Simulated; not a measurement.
# Pb-slab (1×1) on SnS2 (1×1), started at parallel, no shift (SnS2 octahedral (1T); facing atoms over hollows or bridges; layers strained to one cell); heights relaxed from a spacing of 2.9 Å with the cell and sideways registry held, so it need not be a minimum against sliding

The numbers are results of PBE+D3(BJ) (plane waves to 420 eV, PAW), not measurements. No spin–orbit coupling; with elements this heavy it can move edges by tenths of an eV. Its k-point mesh 15×15×1, Fermi–Dirac width 0.05 eV. A dipole correction is on.

- gap between facing atomic planes = 2.87 Å
- step of the vacuum level across the stack (top less bottom) = -1.17 eV
- in-plane strain of Pb-slab against the same thin slab relaxed alone = +5.6 %
- interaction energy of the frozen layers = -34.6 meV/Å²
- interaction energy without the D3 term at this geometry = -7.5 meV/Å²
- work functions of the lower and upper faces = 5.15 and 3.98 eV
- electron and hole barriers of SnS2, by shifting the isolated sheet's edges rigidly with the potential inside it = -0.07 and 1.52 eV
- work function of the free Pb-slab face = 3.85 eV
- electron barrier by the Schottky–Mott rule, from the layers frozen as in the stack = -1.47 eV

```
CELL_PARAMETERS angstrom
      3.66429     0.00000     0.00000
     -1.83214     3.17337     0.00000
      0.00000     0.00000    32.45100
ATOMIC_POSITIONS crystal
  S  0.66667 0.33333 0.27769
  Sn 0.00000 0.00000 0.32312
  S  0.33333 0.66667 0.37065
  Pb 0.00000 0.00000 0.45894
  Pb 0.33333 0.66667 0.54791
  Pb 0.66667 0.33333 0.63330
  Pb 0.00000 0.00000 0.71840
```
